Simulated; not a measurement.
Li3OCl (antiperovskite; a metastable compound), cell Li81Cl27O27, with the crystal as the starting point [in the run: it stayed crystalline; mean temperature 686 K (target 700 K); density 1.92 g/cm³, volume +5 % from the start crystal's], 700 K. 24 frames were taken from MD with PBE and computed both with PBE and with the machine-learned potential CHGNet 0.3.0 run with ASE.

```
Item                                               Value
-----------------  -------------------------------------
plane-wave cutoff                                 420 eV
k-points                                          Γ only
Fermi-Dirac width                               0.060 eV
spin               not polarised; no spin-orbit coupling
```

Preparation at the same level, by Langevin dynamics: warm 0.06 ps from 1400 to 700 K; settle 1.13 ps at 700 K, volume free; hold 0.17 ps at 700 K. A crystal that survives a few picoseconds in a small periodic cell needn't be the stable phase at this temperature. Nuclei are classical, so zero-point motion is missing. On the run's last frame a denser k-mesh moved the forces by 0.002 eV/Å rms, the static pressure by -0.04 GPa and the free energy by -1 meV/atom, which is about how far such values are converged. Warnings of the run: stress scf threshold loose, symmetry auto disabled.

Task: Is the potential accurate for this state? Give its errors.

Result: 
- rms force component in DFT = 0.50 eV/Å
- rms force difference, CHGNet less DFT = 0.106 eV/Å
- relative force difference = 21 %
- slope of CHGNet against DFT forces = 0.85
- rms difference of relative energies = 1.4 meV/atom
- spread of DFT energies over the frames = 4.3 meV/atom
- static pressure, CHGNet less DFT = +1.34 GPa
- force difference by element = Cl 0.117, Li 0.101, O 0.111 eV/Å
Forces are off by 21 % of their rms size; a slope under 1 means that the potential is too soft. The potential was trained on another code's PBE and PBE+U relaxation paths of database crystals (MPtrj), so part of the difference may be that of settings. The k-mesh isn't its cause: a denser one moves the DFT forces of one frame by 0.002 eV/Å rms and its pressure by -0.04 GPa.
